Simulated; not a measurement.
# BaNi2As2: uniaxial stress, 1 GPa compression along z

The reference is BaNi2As2 (space group I4/mmm, No. 139; a = 4.0553 Å, c = 11.7136 Å; non-magnetic; a cell from a computed database, its experimental status unchecked). Axes: x, y, z lie along a, b, c of the conventional cell.

The change: uniaxial stress, 1 GPa compression along z, with the cell and atoms free to relax against it.

Level of theory: PBEsol/PAW, without spin-orbit coupling. k-mesh 16×16×16 (Γ-centred); smearing 0.05 eV (Fermi–Dirac).

* **Volume per atom**: 19.11 Å³ (base 19.26 Å³)
* **Space group**: I4/mmm (No. 139) (base I4/mmm (No. 139))
* **Shortest interatomic distance**: 2.333 Å (base 2.330 Å)
* **Energy relative to the base (free energy F)**: +1.7 meV/atom
* **Band gap**: zero (base zero)
* **Strain response (xx, yy, zz)**: (+1.12, +1.12, −2.97) % (rough)

Cost of the whole job for the changed cell (relaxation, final SCF and bands): around 10 core-minutes (rough).

Without a gap, meshes like the base's 16×16×16 leave anisotropic stresses uncertain by several tenths of a GPa, and small strain energies with them. Stability under load was not tested beyond the relaxation. Starting moments died away, wholly or in part, for the base; another magnetic solution may exist. The final runs are not spin-polarised.
